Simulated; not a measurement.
```
HfO2
1.0
    0.00000     2.52721     2.54274
    2.52721     0.00000     2.54274
    2.52721     2.52721     0.00000
Hf O
1 2
Direct
  0.00000   0.00000   0.00000
  0.25000   0.25000   0.25000
  0.75000   0.75000   0.75000
```

No spin polarisation.

Level of theory: r2SCAN (plane waves to 500 eV, PAW, without spin-orbit coupling). Settings: 11×11×11 k-points, 0.05 eV Fermi–Dirac smearing.

Task: What band gap does the calculation give?

Result: 4.27 eV.

Task: Estimate the electron mass.

Result: 1.3 mₑ along k, 0.77 mₑ across (at X).

Task: What is the computed hole mass?

Result: 0.28 mₑ along x, 2.8 mₑ along y, 2.9 mₑ along z (at the X point on the x axis; at the equivalent X on the y axis, the x and y values swap).

Spin-orbit coupling, missing from the scalar runs, can matter with Hf. Load acts through the strain it causes; cell and atoms are relaxed under it. Masses are band curvatures over ±0.01 Å⁻¹ around the edge. Along k means along the line from Γ to the band edge. Stability under load was not tested beyond the relaxation. The cell was made from HfO$_{2}$ in the fluorite structure (space group Fm-3m, No. 225) by this change: uniaxial stress, 3 GPa tension along z. This is not the structure that HfO2 has at room temperature and ambient pressure.

The program is a code for electronic structure.
